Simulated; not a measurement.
System: interstitial N in fcc Cu (neutral cell). The step: one N atom jumps by itself; the atom moves 1.58 Å along (-0.25, -0.25, -0.25) of the unit cell; the moving atom starts with neighbours 6 Cu at 1.94 Å and ends with 4 Cu at 1.82 Å. DFT values are from the program (plane-wave PAW, 420 eV unless said) in a cell of 32 host sites, spin-restricted, static, with no finite-size correction. Sites that were not tried may lie lower. For the PBE band: the program found a first-order saddle point. The 2×2×2 mesh is not converged for this barrier, as the two PBE rows show, so the r2SCAN value is to be compared only with PBE on the same mesh and is not a converged barrier.

```
Level                                                                           Forward barrier (eV)  Cost of the band or of the saddle's single point
------------------------------------------------------------------------------  --------------------  ------------------------------------------------
CHGNet universal potential (has no charge state), its own band                                  0.58                                                 -
PBE, a 2×2×2 k-point mesh shifted by half a step, band relaxed                                  0.72                    around 70 core-minutes (rough)
PBE, a 4×4×4 k-point mesh shifted by half a step, same geometries                               0.89                      very roughly 13 core-minutes
r2SCAN at 500 eV, a 2×2×2 k-point mesh shifted by half a step, same geometries                   ___                     around 6 core-minutes (rough)
```

Problem. Some entries are withheld; supply them.

Solution. 
- r2SCAN at 500 eV, a 2×2×2 k-point mesh shifted by half a step, same geometries, Forward barrier (eV): 0.69

The program is a quantum-chemistry and plane-wave code.
